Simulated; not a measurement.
F on the 1x1 (111) surface of fcc Au (the real clean face reconstructs), one in a 2x2 cell, energies for each (29.9 Å²). Energies are against ½ F2(g), without zero-point or thermal terms; each row is named by its start. No converged result for: 1 more start.

Level of theory: PBE (plane waves to 420 eV, PAW).

Slab: 17 atoms, 7.2 Å thick at the start under the adsorbate (thin: gaps and levels are the slab's own); k 6x6x1, smearing 0.1 eV, dipole-corrected; 8 atoms held, the rest relaxed; each run with such symmetry as its start has; no spin, no spin-orbit, no U, no dispersion correction.

A negative adsorption energy means that the adsorbate is more stable on the surface than in its reference. Heights count from the host atoms within 0.3 Å of the top one.

| starting site | E_ads (eV) | height (Å) | nearest host atom (Å) | bonded to | Δ work function (eV) | lateral drift (Å) |
|---|---|---|---|---|---|---|
| top Au | [?] | 2.08 | Au 2.05 | Au | 2.11 | 0.0 |
| hollow Au-Au-Au over Au at depth 2.4 Å | -1.63 | 1.68 | Au 2.42 | 3 Au | 1.38 | 0.0 |
| hollow Au-Au-Au over Au at depth 4.8 Å | -1.65 | 1.66 | Au 2.40 | 3 Au | 1.28 | 0.0 |

### Question
Fill in the missing entry.

### Answer

- top Au, E_ads (eV): -1.48
